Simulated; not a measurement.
Take Rh in the fcc (Cu type) structure (space group Fm-3m, No. 225; a = 3.8320 Å; relaxed with 0.1 eV smearing) as the base. Axes: x, y, z lie along the cube axes.

Calculations: plane-wave PAW DFT at the PBE level (unnamed code 420 eV), spin-orbit coupling left out.

Perturbation: tensile biaxial strain of 0.42 % in the plane normal to [111], as in epitaxy on a mismatched substrate; the out-of-plane cell vector and the atoms relax.

Question: Predict the new out-of-plane strain.

Answer: The out-of-plane strain comes out as -0.22 %.

Question: Predict the new in-plane stress.

Answer: The mean in-plane stress (compression positive) amounts to -2.3 GPa.

Question: What happens to the energy relative to the base?

Answer: The energy grows by 0.9 meV/atom.

Stability against distortions was not tested. The final runs are not spin-polarised.
